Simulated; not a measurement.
Start of a relaxation of (CdSe)9/(HgTe)3 zinc blende (110) superlattice on CdSe (CdSe held in this type, which need not be the stable form):

```xyz
24
Lattice="4.3817 0.0000 0.0000 0.0000 6.1948 0.0000 0.0000 0.0000 27.0996" Properties=species:S:1:pos:R:3 pbc="T T T"
Cd     0.0000     0.0000     0.0000
Se     2.1908     1.5487     0.0000
Cd     2.1908     3.0974     2.1908
Se     0.0000     4.6461     2.1908
Cd     0.0000     0.0000     4.3817
Se     2.1908     1.5487     4.3817
Cd     2.1908     3.0974     6.5725
Se     0.0000     4.6461     6.5725
Cd     0.0000     0.0000     8.7633
Se     2.1908     1.5487     8.7633
Cd     2.1908     3.0974    10.9542
Se     0.0000     4.6461    10.9542
Cd     0.0000     0.0000    13.1450
Se     2.1908     1.5487    13.1450
Cd     2.1908     3.0974    15.3358
Se     0.0000     4.6461    15.3358
Cd     0.0000     0.0000    17.5267
Se     2.1908     1.5487    17.5267
Hg     2.1908     3.0974    19.8524
Te     0.0000     4.6461    19.8524
Hg     0.0000     0.0000    22.3131
Te     2.1908     1.5487    22.3131
Hg     2.1908     3.0974    24.7739
Te     0.0000     4.6461    24.7739
```

Level of theory: PBE (plane waves to 420 eV, PAW). Scalar-relativistic, without spin–orbit coupling. Its k-point mesh 7×5×1, Fermi–Dirac width 0.01 eV.

Held fixed: cell quantities a, b, angles; free forces relaxed under 0.02 eV/Å.

What does it relax into, and how much energy is released?

The energy falls by 0.295 eV, and the end has space group Pmm2, which the start had and the run cannot lower.

```xyz
24
Lattice="4.3817 0.0000 0.0000 0.0000 6.1948 0.0000 0.0000 0.0000 27.2607" Properties=species:S:1:pos:R:3 pbc="T T T"
Cd     0.0000     0.0371     0.0911
Se     2.1908     1.5610     0.0412
Cd     2.1908     3.1198     2.2317
Se     0.0000     4.6606     2.2512
Cd     0.0000     0.0188     4.4429
Se     2.1908     1.5674     4.4236
Cd     2.1908     3.1102     6.6226
Se     0.0000     4.6591     6.6255
Cd     0.0000     0.0143     8.8154
Se     2.1908     1.5629     8.8154
Cd     2.1908     3.1102    11.0082
Se     0.0000     4.6591    11.0053
Cd     0.0000     0.0188    13.1879
Se     2.1908     1.5674    13.2072
Cd     2.1908     3.1198    15.3991
Se     0.0000     4.6606    15.3796
Cd     0.0000     0.0371    17.5397
Se     2.1908     1.5610    17.5896
Hg     2.1908     2.9378    19.9241
Te     0.0000     4.7010    19.9463
Hg     0.0000    -0.1685    22.4457
Te     2.1908     1.5991    22.4457
Hg     2.1908     2.9378    24.9674
Te     0.0000     4.7010    24.9452
```
